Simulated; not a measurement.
Density of states of a (110) slab of TiAl (cut from a parent of space group no. 123; 8 atoms in the cell).

```
AlTi
1.0
    4.06642     0.00000     0.00000
    0.00000     3.97500     0.00000
    0.00000     0.00000    19.96250
Ti Al
4 4
Direct
  0.49831   0.25936   0.34998
  0.50257   0.74308   0.45050
  0.49919   0.25298   0.54965
  0.50047   0.74275   0.64835
  0.99965   0.75245   0.35125
  0.00747   0.25327   0.45276
  0.99796   0.75077   0.54834
  0.99438   0.24535   0.64918
```

Computed with revPBE, default PAW files made with PBE (plane waves).

SCF settings: basis.ecutwfc = 420 eV; kpoints.mp_grid.grid = 6 6 1; hamiltonian.xc = revpbe; hamiltonian.pseudopotentials = {kind: paw} (the program's default PAW files); scf.occupations.method = methfessel_paxton; scf.occupations.width = 0.1 eV. Keys of the DOS step: output.dos.nscf_kmesh.grid = 9 9 1; output.dos.method = {smearing: {sigma: 0.3}} eV.

The starting cell comes from a database of computed structures (which also holds hypothetical and non-ambient phases and stackings), without a prior relaxation at this level. The slab is cut from that crystal, and its faces are unrelaxed. Its atoms were displaced at random. Spin polarisation is off.

Total DOS (both spins), as means of the tabulated values in each energy bin; the zero is the program's Fermi level or highest filled level, and the curve is cut to this window:

```
E (eV) | states/eV/cell
    -7.88 | ## 0.75
    -7.62 | ### 0.88
    -7.38 | #### 1.07
    -7.12 | #### 1.25
    -6.88 | ##### 1.45
    -6.62 | ##### 1.55
    -6.38 | ##### 1.44
    -6.12 | ##### 1.53
    -5.88 | ##### 1.59
    -5.62 | ##### 1.45
    -5.38 | ##### 1.60
    -5.12 | ###### 1.76
    -4.88 | ####### 2.02
    -4.62 | ######### 2.77
    -4.38 | ########## 3.19
    -4.12 | ####### 2.20
    -3.88 | ##### 1.38
    -3.62 | ###### 1.93
    -3.38 | ######## 2.46
    -3.12 | ######## 2.48
    -2.88 | ######### 2.66
    -2.62 | ########### 3.24
    -2.38 | ############## 4.32
    -2.12 | ################## 5.53
    -1.88 | ################### 5.81
    -1.62 | #################### 6.16
    -1.38 | ###################### 6.82
    -1.12 | ###################### 6.84
    -0.88 | ######################## 7.35
    -0.62 | ############################ 8.71
    -0.38 | ############################## 9.18
    -0.12 | ############################# 8.86
     0.12 | ######################### 7.80
     0.38 | ##################### 6.52
     0.62 | ####################### 7.15
     0.88 | ############################# 8.81
```

Around zero the curve holds about 8.5 states/eV/cell.

Keys are those of the program.
